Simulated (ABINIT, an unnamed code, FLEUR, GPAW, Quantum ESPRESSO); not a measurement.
# One structure in several programs: Ti₂Zn (I4/mmm, 3 atoms in the cell)

Self-consistent single point.

```yaml
crystal:
  lattice:
    - [-1.51052, 1.51052, 5.29217]
    - [1.51052, -1.51052, 5.29217]
    - [1.51052, 1.51052, -5.29217]
  atoms:
    - { symbol: Ti, position: [0.66374, 0.66374, 0.00000] }
    - { symbol: Ti, position: [0.33626, 0.33626, 0.00000] }
    - { symbol: Zn, position: [0.00000, 0.00000, 0.00000] }
```

All programs got the same cell, k-point mesh and kind of occupations (in the unnamed code's words: kpoints.mp_grid.grid = 10 10 10; scf.occupations.method = gaussian; scf.occupations.width = 0.05 eV); potentials, basis and cutoffs are each program's usual ones.

```csv
code,model,pressure (GPa),largest force (eV/Å),cutoff
FLEUR,"PBEsol, all-electron FLAPW (FLEUR), scalar-relativistic valence",–,0.013,Kmax 4.2 1/bohr
ABINIT,"PBEsol, PAW (JTH v2.0 PBE PAW, files made for PBE)",-2.97,0.023,30 Ha
unnamed code,"PBEsol, PAW files made with PBE",-3.13,0.037,420 eV
GPAW,"PBEsol, GPAW PAW datasets PBEsol (made by gpaw-setup)",-2.95,0.023,800 eV
Quantum ESPRESSO,"PBEsol, GBRV 1.5 ultrasoft (PBESOL) pseudopotentials",-3.30,0.038,50 Ry
```

A dash marks a value that a program does not give, or that is left out as unsure.

The spread over the programs that give each value: pressure within 0.35 GPa; largest force within 0.025 eV/Å.

The starting cell comes from a database of computed structures (which also holds hypothetical and non-ambient phases and stackings), without a prior relaxation at this level. On the unnamed code's run: Spin polarisation is off. In the base run, with a pressure of about -3 GPa the cell is away from its equilibrium volume at this level.

**Question.** Why do the programs differ, and what cannot be compared?

**Answer.** Differences of this kind can come from the potentials, where these differ, and from what each basis and cutoff leave unconverged. The valence holds different numbers of electrons (FLEUR 36, ABINIT 36, the unnamed code 36, GPAW 36, Quantum ESPRESSO 44). The zero of total energies and Fermi levels follows the potentials and each program's conventions, so they are not compared here. FLEUR treats all electrons, but the usual bases taken here (sphere radii, linearisation, local orbitals, empty states) were not tested for convergence, so the values are no reference for the others. The unnamed code's pressure is given at a fixed set of plane waves, as the other plane-wave codes print theirs; with its correction for the finite basis it is -3.08 GPa.

Left out of this page: Elk (not drawn, or without a comparable value); SIESTA (unsound by tests on forces, stress, charge or solver warnings).

Keys are those of the unnamed code.
